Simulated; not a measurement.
Take Sr₃BiN in the anti-perovskite structure (space group Pm-3m, No. 221; a = 5.2241 Å; a cell from a computed database, its experimental status unchecked) as the base. Axes: x, y, z lie along the cube axes.

Level of theory: r2SCAN (PAW; 500 eV plane waves; no spin-orbit coupling), earlier PAW set.

The change: an isotropic linear strain of +1.59 %; the atoms relax in the strained cell.

**Question.** Predict the stress tensor and what it implies for the stiffness.

**Answer.** Stress of the strained cell less that of the base (GPa, compression positive):
```
  -2.04    0.00    0.00
   0.00   -2.04    0.00
   0.00    0.00   -2.04
```

Then B = −ΔP/(ΔV/V₀) with ΔV/V₀ = 0.0485 gives secant stiffness values (nonlinear terms included at this strain): B ≈ 42 GPa.

As a check, the harmonic strain energy −½ V₀ Δσ:ε is 8.6 meV/atom; the computed energy rise is 9.2 meV/atom.

Whether these cells are dynamically stable was not tested.
